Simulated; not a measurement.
Starting structure for the (113) surface of silicon, unpaired: 0 pairs of surface atoms bonded, no caps (bottom of the slab: surface atoms Si1 and Si2 already bonded as a pair, H on every remaining dangling bond, free).

```xyz
40
Lattice="7.7357 0.0000 0.0000 1.9339 6.4141 0.0000 0.0000 0.0000 31.0000" Properties=species:S:1:pos:R:3 pbc="T T T"
Si     0.7795     0.0000     9.3835
Si     3.0883     0.0000     9.3835
Si     3.8679     2.3324     9.7958
Si     7.7357     2.3324     9.7958
Si     1.9339     2.9155    11.0328
Si     5.8018     2.9155    11.0328
Si     5.8018     5.2479    11.4451
Si     1.9339     5.2479    11.4451
Si     3.8679     5.8310    12.6820
Si     7.7357     5.8310    12.6820
Si     5.8018     1.7493    13.0944
Si     1.9339     1.7493    13.0944
Si     3.8679     2.3324    14.3313
Si     7.7357     2.3324    14.3313
Si     7.7357     4.6648    14.7436
Si     3.8679     4.6648    14.7436
Si     5.8018     5.2479    15.9806
Si     1.9339     5.2479    15.9806
Si     7.7357     1.1662    16.3929
Si     3.8679     1.1662    16.3929
Si     5.8018     1.7493    17.6298
Si     1.9339     1.7493    17.6298
Si     1.9339     4.0817    18.0422
Si     5.8018     4.0817    18.0422
Si     7.7357     4.6648    19.2791
Si     3.8679     4.6648    19.2791
Si     1.9339     0.5831    19.6914
Si     5.8018     0.5831    19.6914
Si     7.7357     1.1662    20.9284
Si     3.8679     1.1662    20.9284
Si     3.8679     3.4986    21.3407
Si     7.7357     3.4986    21.3407
Si     1.9339     4.0817    22.5776
Si     5.8018     4.0817    22.5776
Si     3.8679     0.0000    22.9900
Si     0.0000     0.0000    22.9900
H      2.2538     6.0219     8.0615
H      5.4494     6.0167     8.0100
H      3.8222     3.0436     8.5222
H      7.6808     3.0013     8.5452
```

Method: PBE (plane waves to 420 eV, PAW).

Set-up: 40 atoms, 15.0 Å thick at the start with caps and adatoms; mesh 4x5x1; 0.025 eV smearing; dipole correction on; 4 atoms held, the rest relaxed; no symmetry held; no spin, no spin-orbit, no U. Held atoms (counted from 1): 17, 18, 19, 20.

Which atoms move most when this structure relaxes, how far, and what energy is gained?

the energy falls by 2.63 eV; 1 Si–Si bonds formed. In PBE it lies 0.09 eV a 1x1 cell over the lowest computed structure of the same composition (1 pair of surface atoms bonded, no caps). Moves over a fifth of the largest (Å, atoms counted from 1):

```json
[
 {"atom": "Si36", "Δx": "0.75", "Δy": "0.05", "Δz": "0.00"},
 {"atom": "Si35", "Δx": "-0.67", "Δy": "0.08", "Δz": "0.09"},
 {"atom": "Si34", "Δx": "-0.11", "Δy": "0.44", "Δz": "-0.49"},
 {"atom": "Si33", "Δx": "0.11", "Δy": "0.41", "Δz": "-0.50"},
 {"atom": "H37", "Δx": "-0.16", "Δy": "-0.15", "Δz": "0.20"},
 {"atom": "H38", "Δx": "0.12", "Δy": "-0.16", "Δz": "0.21"},
 {"atom": "Si31", "Δx": "0.01", "Δy": "-0.20", "Δz": "-0.03"},
 {"atom": "Si30", "Δx": "-0.05", "Δy": "-0.19", "Δz": "0.02"},
 {"atom": "Si1", "Δx": "-0.07", "Δy": "0.06", "Δz": "0.14"},
 {"atom": "H40", "Δx": "0.14", "Δy": "0.05", "Δz": "-0.03"}
]
```

Path of the relaxation:

| step | E − E_final (eV) | largest force component (eV/Å) |
|---|---|---|
| 1 | 2.626 | 1.643 |
| 3 | 1.168 | 0.529 |
| 4 | 0.957 | 0.212 |
| 6 | 0.892 | 0.328 |
| 7 | 0.661 | 0.815 |
| 9 | 0.061 | 0.293 |
| 10 | 0.021 | 0.369 |
| 12 | 0.000 | 0.022 |
